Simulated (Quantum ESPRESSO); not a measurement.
Output of a Quantum ESPRESSO run (abridged):

```
     Message from routine setup:
     using ibrav=0 with symmetry is DISCOURAGED, use correct ibrav instead
     G-vector sticks info
     --------------------
     sticks:   dense  smooth     PW     G-vecs:    dense   smooth      PW
     Sum        2705    2165    601               146805   104895   15625

     bravais-lattice index     =            0
     lattice parameter (alat)  =      12.9939  a.u.
     unit-cell volume          =    3071.6725 (a.u.)^3
     number of atoms/cell      =           36
     number of atomic types    =            4
     number of electrons       =       240.00
     number of Kohn-Sham states=          144
     kinetic-energy cutoff     =      40.0000  Ry
     charge density cutoff     =     200.0000  Ry
     scf convergence threshold =      1.0E-09
     mixing beta               =       0.7000
     number of iterations used =            8  plain     mixing
     Exchange-correlation=  SLA  PZ   NOGX NOGC
                           (   1   1   0   0   0   0   0)

     crystal axes: (cart. coord. in units of alat)
               a(1) = (   1.000000   0.000000   0.000000 )
               a(2) = (   0.000000   1.005906   0.000000 )
               a(3) = (  -0.003875   0.000000   1.391886 )

     reciprocal axes: (cart. coord. in units 2 pi/alat)
               b(1) = (  1.000000 -0.000000  0.002784 )
               b(2) = (  0.000000  0.994129 -0.000000 )
               b(3) = (  0.000000  0.000000  0.718450 )

     ./k_lda_v1.4.uspp.F.UPF
     Pseudo is Ultrasoft + core correction, Zval =  9.0
     Using radial grid of  841 points,  6 beta functions with:
     Q(r) pseudized with  6 coefficients,  rinner =    1.500   1.500   1.500
                                                       1.500   1.500

     ./na_lda_v1.5.uspp.F.UPF
     Pseudo is Ultrasoft, Zval =  9.0
     Using radial grid of  819 points,  5 beta functions with:
     Q(r) pseudized with  8 coefficients,  rinner =    1.250   1.250   1.250
                                                       1.250   1.250

     ./al_lda_v1.uspp.F.UPF
     Pseudo is Ultrasoft + core correction, Zval =  3.0
     Using radial grid of  893 points,  3 beta functions with:
     Q(r) pseudized with  8 coefficients,  rinner =    0.900   0.900   0.900
                                                       0.900   0.900

     ./f_lda_v1.4.uspp.F.UPF
     Pseudo is Ultrasoft, Zval =  7.0
     Using radial grid of  799 points,  4 beta functions with:
     Q(r) pseudized with  8 coefficients,  rinner =    0.950   0.950   0.950

     atomic species   valence    mass     pseudopotential
     K                 9.00    39.09830     K ( 1.00)
     Na                9.00    22.98980     Na( 1.00)
     Al                3.00    26.98150     Al( 1.00)
     F                 7.00    18.99840     F ( 1.00)

      4 Sym. Ops., with inversion, found ( 2 have fractional translation)

   Cartesian axes

     site n.     atom                  positions (alat units)
         1        K      tau(   1) = (   0.0129881   0.2514765   0.1479574  )
         2        K      tau(   2) = (   0.9831369   0.7544296   1.2439282  )
         3        K      tau(   3) = (   0.5317126   0.7544296   0.8934514  )
         4        K      tau(   4) = (   0.4644123   0.2514765   0.4984343  )
         5        Na     tau(   5) = (   0.7875577   0.2514765   1.0568588  )
         6        Na     tau(   6) = (   0.2085673   0.7544296   0.3350269  )
   [... 25 lines left out ...]
        32        F      tau(  32) = (   0.2620024   0.5467100   0.0709862  )
        33        F      tau(  33) = (   0.5814257   0.5641122   0.2421881  )
        34        F      tau(  34) = (   0.4146992   0.0611591   1.1496976  )
        35        F      tau(  35) = (   0.4146992   0.4417940   1.1496976  )
        36        F      tau(  36) = (   0.5814257   0.9447471   0.2421881  )

     number of k points=     8  Marzari-Vanderbilt smearing, width (Ry)=  0.0073
                       cart. coord. in units 2pi/alat
        k(    1) = (   0.0000000   0.0000000   0.0000000), wk =   0.2500000
        k(    2) = (   0.0000000   0.0000000  -0.3592249), wk =   0.2500000
        k(    3) = (   0.0000000  -0.4970643   0.0000000), wk =   0.2500000
        k(    4) = (   0.0000000  -0.4970643  -0.3592249), wk =   0.2500000
        k(    5) = (  -0.5000000   0.0000000  -0.0013920), wk =   0.2500000
        k(    6) = (  -0.5000000   0.0000000  -0.3606169), wk =   0.2500000
        k(    7) = (  -0.5000000  -0.4970643  -0.0013920), wk =   0.2500000
        k(    8) = (  -0.5000000  -0.4970643  -0.3606169), wk =   0.2500000

     Dense  grid:   146805 G-vectors     FFT dimensions: (  60,  60,  81)

     Smooth grid:   104895 G-vectors     FFT dimensions: (  54,  54,  75)

     Initial potential from superposition of free atoms

     starting charge     237.9646, renormalised to     240.0000

     Self-consistent Calculation

     iteration #  1     ecut=    40.00 Ry     beta= 0.70
     Davidson diagonalization with overlap
     ethr =  1.00E-02,  avg # of iterations =  7.6

     total energy              =   -1627.36358795 Ry
     estimated scf accuracy    <       2.46564511 Ry

     iteration #  2     ecut=    40.00 Ry     beta= 0.70
     Davidson diagonalization with overlap
     ethr =  1.03E-03,  avg # of iterations =  3.2

     total energy              =   -1628.15677332 Ry
     estimated scf accuracy    <       1.82664299 Ry

     iteration #  3     ecut=    40.00 Ry     beta= 0.70
     Davidson diagonalization with overlap
     ethr =  7.61E-04,  avg # of iterations =  2.0

     total energy              =   -1628.49424045 Ry
     estimated scf accuracy    <       0.02378866 Ry

   [... 6 blocks of this kind left out ...]

     iteration # 10     ecut=    40.00 Ry     beta= 0.70
     Davidson diagonalization with overlap
     ethr =  2.81E-11,  avg # of iterations =  3.2

     total energy              =   -1628.50859802 Ry
     estimated scf accuracy    <          2.1E-09 Ry

     iteration # 11     ecut=    40.00 Ry     beta= 0.70
     Davidson diagonalization with overlap
     ethr =  8.81E-13,  avg # of iterations =  5.4

     End of self-consistent calculation

          k = 0.0000 0.0000 0.0000 ( 13111 PWs)   bands (ev):

   -44.8191 -44.8191 -24.3767 -24.3706 -24.1641 -24.1468 -20.6791 -20.4421
   -20.3083 -20.0001 -19.9232 -19.8805 -19.8486 -19.7855 -19.7384 -19.7003
   -19.5714 -19.4728 -18.5179 -18.4920 -18.4750 -18.4277 -18.4151 -18.3978
   [... 15 lines left out ...]

          k = 0.0000 0.0000-0.3592 ( 13100 PWs)   bands (ev):

   -44.8191 -44.8191 -24.3766 -24.3707 -24.1640 -24.1468 -20.6537 -20.5389
   -20.1259 -20.0422 -19.9807 -19.9226 -19.9171 -19.7901 -19.6564 -19.6118
   -19.5992 -19.5124 -18.5179 -18.4919 -18.4766 -18.4210 -18.4128 -18.4061
   [... 15 lines left out ...]

   [... 6 blocks of this kind left out ...]

     the Fermi energy is     7.0121 ev

!    total energy              =   -1628.50859802 Ry
     estimated scf accuracy    <          3.4E-10 Ry
     smearing contrib. (-TS)   =      -0.00000000 Ry
     internal energy E=F+TS    =   -1628.50859802 Ry

     The total energy is F=E-TS. E is the sum of the following terms:
     one-electron contribution =    -868.34792851 Ry
     hartree contribution      =     560.28309590 Ry
     xc contribution           =    -311.58858368 Ry
     ewald contribution        =   -1008.85518173 Ry

     convergence has been achieved in  11 iterations

     Forces acting on atoms (cartesian axes, Ry/au):

     atom    1 type  1   force =     0.00393587    0.00000000   -0.00386828
     atom    2 type  1   force =    -0.00393587    0.00000000    0.00386828
     atom    3 type  1   force =     0.00384460    0.00000000   -0.00055788
     atom    4 type  1   force =    -0.00384460    0.00000000    0.00055788
     atom    5 type  2   force =     0.00083104    0.00000000    0.00007563
     atom    6 type  2   force =    -0.00083104    0.00000000   -0.00007563
   [... 25 lines left out ...]
     atom   32 type  4   force =    -0.01962059    0.00380698    0.00525810
     atom   33 type  4   force =    -0.00110374   -0.00450238    0.00471458
     atom   34 type  4   force =     0.00110374   -0.00450238   -0.00471458
     atom   35 type  4   force =     0.00110374    0.00450238   -0.00471458
     atom   36 type  4   force =    -0.00110374    0.00450238    0.00471458

     Total force =     0.075232     Total SCF correction =     0.000045

          total   stress  (Ry/bohr**3)                   (kbar)     P=       -5.61
   0.00000445   0.00000000  -0.00005466            0.65        0.00       -8.04
   0.00000000  -0.00008250   0.00000000            0.00      -12.14        0.00
  -0.00005466   0.00000000  -0.00003644           -8.04        0.00       -5.36

   JOB DONE.
```

### Question
Reconstruct the input of this run.

### Answer
Other spellings and defaults could give the same log, and not every line can be read from it. The input that was run (DFT, LDA (PZ), plane waves, GBRV 1.5 ultrasoft (LDA) pseudopotentials):

```fortran
&CONTROL
 calculation = 'scf'
 prefix = 'run'
 outdir = './work'
 pseudo_dir = './'
 tprnfor = .true.
 tstress = .true.
/
&SYSTEM
 ibrav = 0
 celldm(1) = 12.9938532090
 nat = 36
 ntyp = 4
 ecutwfc = 40
 ecutrho = 200
 occupations = 'smearing'
 smearing = 'cold'
 degauss = 0.0073499
/
&ELECTRONS
 conv_thr = 1.0d-9
/
ATOMIC_SPECIES
K     39.0983  k_lda_v1.4.uspp.F.UPF
Na    22.9898  na_lda_v1.5.uspp.F.UPF
Al    26.9815  al_lda_v1.uspp.F.UPF
F     18.9984  f_lda_v1.4.uspp.F.UPF
ATOMIC_POSITIONS {crystal}
K     0.0134000000    0.2500000000    0.1063000000
K     0.9866000000    0.7500000000    0.8937000000
K     0.5342000000    0.7500000000    0.6419000000
K     0.4658000000    0.2500000000    0.3581000000
Na    0.7905000000    0.2500000000    0.7593000000
Na    0.2095000000    0.7500000000    0.2407000000
Al    0.0000000000    0.5000000000    0.5000000000
Al    0.0000000000    0.0000000000    0.5000000000
Al    0.5000000000    0.0000000000    0.0000000000
Al    0.5000000000    0.5000000000    0.0000000000
Al    0.3080000000    0.2500000000    0.7189000000
Al    0.6920000000    0.7500000000    0.2811000000
F     0.9205000000    0.2500000000    0.5016000000
F     0.0795000000    0.7500000000    0.4984000000
F     0.5197000000    0.2500000000    0.6212000000
F     0.4803000000    0.7500000000    0.3788000000
F     0.5261000000    0.7500000000    0.9418000000
F     0.4739000000    0.2500000000    0.0582000000
F     0.8959000000    0.7500000000    0.1785000000
F     0.1041000000    0.2500000000    0.8215000000
F     0.1339000000    0.0405000000    0.3490000000
F     0.8661000000    0.5405000000    0.6510000000
F     0.8661000000    0.9595000000    0.6510000000
F     0.1339000000    0.4595000000    0.3490000000
F     0.2122000000    0.0626000000    0.6054000000
F     0.7878000000    0.5626000000    0.3946000000
F     0.7878000000    0.9374000000    0.3946000000
F     0.2122000000    0.4374000000    0.6054000000
F     0.2622000000    0.9565000000    0.0510000000
F     0.7378000000    0.4565000000    0.9490000000
F     0.7378000000    0.0435000000    0.9490000000
F     0.2622000000    0.5435000000    0.0510000000
F     0.5821000000    0.5608000000    0.1740000000
F     0.4179000000    0.0608000000    0.8260000000
F     0.4179000000    0.4392000000    0.8260000000
F     0.5821000000    0.9392000000    0.1740000000
K_POINTS {automatic}
2 2 2  0 0 0
CELL_PARAMETERS {alat}
   1.0000000000     0.0000000000     0.0000000000
   0.0000000000     1.0059061517     0.0000000000
  -0.0038750440     0.0000000000     1.3918856914
```

The starting cell comes from a database of published, mostly measured structures (it also holds non-ambient and calculated ones), without a prior relaxation at this level. Its lattice was rescaled by a random factor within 2.5 % of one.
